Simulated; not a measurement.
A structure of (Zn,Sn)N alloy cell SnZnN2 (wurtzite start) off equilibrium:

```xyz
32
Lattice="6.8312 0.0013 0.0000 -3.4144 5.9139 0.0000 0.0001 -0.0001 11.0393" Properties=species:S:1:pos:R:3 pbc="T T T"
Sn    -0.0128     1.9749    -0.1166
Sn    -0.0287     1.9954     5.5943
Sn    -1.7457     4.8967    -0.1481
Sn    -1.7101     4.8921     5.6523
Zn     3.4195     2.0097    -0.1735
Zn     3.4386     2.0059     5.6458
Zn     1.7375     4.9025    -0.1119
Zn     1.7043     4.9059     5.6256
Sn     1.7103     0.9802     2.7439
Zn     1.7661     0.9771     8.2476
Zn     0.0383     3.9714     2.7964
Zn     0.0264     3.9988     8.2502
Sn     5.1254     0.9465     2.7926
Sn     5.0896     0.9585     8.2378
Sn     3.3894     3.9708     2.7776
Zn     3.3820     3.9349     8.2827
N     -0.0029     1.9892     2.0686
N      0.0228     1.9773     7.6473
N     -1.6824     4.9174     2.0537
N     -1.6995     4.9373     7.6791
N      3.4241     1.9718     2.0469
N      3.4033     1.9815     7.6123
N      1.6960     4.9265     2.0498
N      1.7097     4.9099     7.5983
N      1.7078     0.9853     4.8243
N      1.7232     1.0009    10.3914
N     -0.0087     3.9373     4.8223
N      0.0211     3.9545    10.3552
N      5.1149     0.9898     4.8413
N      5.1053     0.9741    10.3909
N      3.4196     3.9415     4.8208
N      3.3840     3.9269    10.3794
```

Method: PBE (plane waves to 420 eV, PAW). Scalar-relativistic, without spin–orbit coupling. Its k-point mesh 4×4×2, Fermi–Dirac width 0.01 eV.

Question: What forces act on the atoms (eV/Å, in the order given), and what is the pressure?

Answer: 
| atom | Fx | Fy | Fz |
|---|---|---|---|
| Sn1 | 0.115 | 0.146 | 0.071 |
| Sn2 | 0.112 | 0.046 | -0.134 |
| Sn3 | 0.069 | 0.034 | -0.089 |
| Sn4 | 0.013 | -0.076 | 0.017 |
| Zn5 | -0.004 | 0.017 | 0.014 |
| Zn6 | -0.006 | 0.032 | -0.121 |
| Zn7 | -0.031 | 0.029 | 0.127 |
| Zn8 | -0.012 | -0.022 | -0.150 |
| Sn9 | 0.160 | 0.039 | -0.118 |
| Zn10 | 0.053 | 0.100 | -0.147 |
| Zn11 | -0.020 | 0.004 | 0.020 |
| Zn12 | 0.115 | -0.003 | -0.169 |
| Sn13 | -0.160 | 0.069 | -0.042 |
| Sn14 | -0.308 | -0.221 | -0.026 |
| Sn15 | 0.052 | -0.170 | -0.167 |
| Zn16 | -0.080 | -0.071 | -0.159 |
| N17 | -0.019 | 0.043 | -0.183 |
| N18 | 0.009 | 0.006 | 0.139 |
| N19 | -0.001 | -0.019 | -0.057 |
| N20 | -0.173 | -0.085 | 0.128 |
| N21 | -0.021 | 0.011 | 0.052 |
| N22 | 0.012 | 0.154 | 0.140 |
| N23 | -0.135 | -0.081 | -0.096 |
| N24 | 0.138 | -0.041 | 0.219 |
| N25 | -0.019 | 0.041 | 0.183 |
| N26 | 0.136 | -0.085 | -0.023 |
| N27 | 0.147 | 0.153 | 0.008 |
| N28 | 0.040 | 0.096 | 0.015 |
| N29 | 0.011 | -0.085 | 0.300 |
| N30 | -0.090 | -0.074 | -0.221 |
| N31 | -0.068 | 0.035 | 0.427 |
| N32 | -0.035 | -0.021 | 0.042 |

Pressure: 0.62 GPa.
